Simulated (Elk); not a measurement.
Converging shifted k-point meshes: Mo (Im-3m, 1 atom in the cell)

```
CELL_PARAMETERS angstrom
     -1.56713     1.56713     1.56713
      1.56713    -1.56713     1.56713
      1.56713     1.56713    -1.56713
ATOMIC_POSITIONS crystal
  Mo 0.00000 0.00000 0.00000
```

Level of theory: LDA (PW92), all-electron FP-LAPW, Elk's shipped species files, APW+lo basis with extra local orbitals (Elk).

Base settings: rgkmax = 7.5; swidth = 0.00367493 Ha; ngridk = 9 9 9; gmaxvr = 14 1/bohr; nxlo = 2; lorbcnd = true; lmaxi = 3; maxscl = 100.

In this ladder: vkloff = 0.5 0.5 0.5.

Only quantities that move along the ladder and can be compared are tabulated.

The starting cell has typed, rounded lattice constants, without a prior relaxation at this level. Its lattice was rescaled by up to half a per cent. Spin polarisation is off. Values depend on the basis (sphere radii, cutoffs, local orbitals), which need not be converged.

```csv
ngridk,free energy less the last step's (meV/atom)
3 3 3,195.44
4 4 4,-193.94
5 5 5,115.11
6 6 6,38.78
7 7 7,11.21
8 8 8,3.33
9 9 9,14.42
11 11 11,-13.11
14 14 14,-5.56
17 17 17,0.62
21 21 21,-0.25
26 26 26,0.23
32 32 32,0.00
```

Coarsest ngridk that holds the free energy within 1 meV/atom of the last step, with all finer ones: 17 17 17; the step before is off by 5.6 meV/atom.
